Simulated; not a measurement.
Terminations of the (112) face of tetragonal MoSi2 against the chemical potential of Mo. Δμ(Mo) runs from -1.49 eV (Si-rich) to 0 (Mo-rich), a span set by the bulk's formation energy; reservoirs: bcc Mo, silicon. Values are surface energies in J/m², without vibrational terms. Labels give the top and bottom planes; other terminations than these are not in the comparison.

Level of theory: PBE (plane waves to 420 eV, PAW).

Terminations: Si / Si (stoichiometric); Mo / Mo (excess 1 Mo).

Question: Which termination is lowest at each limit, and at what surface energy?

Answer: Si-rich: Si / Si (stoichiometric), 2.41 J/m²; Mo-rich: Si / Si (stoichiometric), 2.41 J/m².
